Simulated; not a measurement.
A working input for AlOs₃ (I4/mmm, 4 atoms in the cell) (DFT, LDA (PW92), plane waves, default PAW files made with PBE):

Input:
```yaml
# AlOs3
crystal:
  lattice:
    - [-1.832539, 1.832539, 4.081877]
    - [1.832539, -1.832539, 4.081877]
    - [1.832539, 1.832539, -4.081877]
  atoms:
    - { symbol: Os, position: [0.500000, 0.500000, 0.000000] }
    - { symbol: Os, position: [0.750000, 0.250000, 0.500000] }
    - { symbol: Os, position: [0.250000, 0.750000, 0.500000] }
    - { symbol: Al, position: [0.000000, 0.000000, 0.000000] }
kpoints:
  mp_grid: { grid: [13, 13, 13] }
hamiltonian:
  xc: lda
  pseudopotentials: { kind: paw }
scf:
  occupations: { method: methfessel_paxton, width: 0.272 eV }
output:
  forces: true
  eigenvalues: true
  stress: true
```

The run converged in 6 iterations: free energy E − TS (on the zero of these files) -33867.8416 eV; Fermi level (on the code's own zero) 21.82 eV; pressure 0.09 GPa. Each of these slips is then made, one at a time:

(1)
```diff
-    - [-1.832539, 1.832539, 4.081877]
-    - [1.832539, -1.832539, 4.081877]
-    - [1.832539, 1.832539, -4.081877]
+    - [-0.969738, 0.969738, 2.160036]
+    - [0.969738, -0.969738, 2.160036]
+    - [0.969738, 0.969738, -2.160036]
```

(2)
```diff
-  occupations: { method: methfessel_paxton, width: 0.272 eV }
+  occupations: { method: fermi, width: 0.272 eV }
```

Question: What happens in each case?

Answer: 
(1) Cell lengths in the wrong unit (bohr against Å). The run ended without a result after 8 iterations.
```
refused after 8 iterations: one_centre_occupation = 7.13e0 (threshold 2.00e0); read on the Al atom at site 3 (counted from 0), in its partial waves of l = 2. The loop had accepted its state. The figure is how many electrons the atom's PAW partial-wave expansion lays in one spin orbital inside its sphere. Of a state that the partial waves describe,  [...]
```

(2) A value that the program does not know. The program stopped before any SCF iteration.
```
Error: YAML parse error: error: line 18 column 26: unknown occupation method `fermi` (expected fermi_dirac | gaussian | methfessel_paxton | cold | fixed | tetrahedron | tetrahedron_uncorrected | explicit)
  --> <input>:18:26
   |
16 |   pseudopotentials: { kind: paw }
17 | scf:
18 |   occupations: { method: fermi, width: 0.272 eV }
   |             [...]
```

The starting cell was generated: these elements placed on a structure prototype, without a prior relaxation; it need not be a known phase or ordering of this composition. Spin polarisation is off. The program's pressure includes its estimate of the finite-basis (Pulay) stress.

Left out of this page: 2 runs of the series stopped by limits of time or memory; 2 runs of the series outside the window shown, repeating another row's setting, or not comparable.
